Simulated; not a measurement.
Consider HfO$_{2}$ (space group P4_2/nmc, No. 137; a = 3.5675 Å, c = 5.1667 Å).

The change: cell and atoms relaxed at a pressure of 3 GPa.

Levels (PAW, earlier PAW set): PBEsol (420 eV, no spin-orbit coupling); r2SCAN (500 eV, no SOC); HSE06 (420 eV, spin-orbit coupling left out).

At the geometry relaxed with PBEsol, these levels gave the following band gaps, in shuffled order: (a) 6.31 eV, (b) 4.53 eV, (c) 5.19 eV.

Problem. Match each gap to its level.

Solution. (a) HSE06; (b) PBEsol; (c) r2SCAN.

Single points use the geometry relaxed with PBEsol. The hybrid gap comes from the SCF mesh plus the semilocal run's edge points and a few special points and is an upper bound. With Hf present, leaving out spin-orbit coupling can change the band edges. Load acts through the strain it causes; cell and atoms are relaxed under it. No phonon test of stability was made. This is not the structure that HfO2 has at room temperature and ambient pressure.
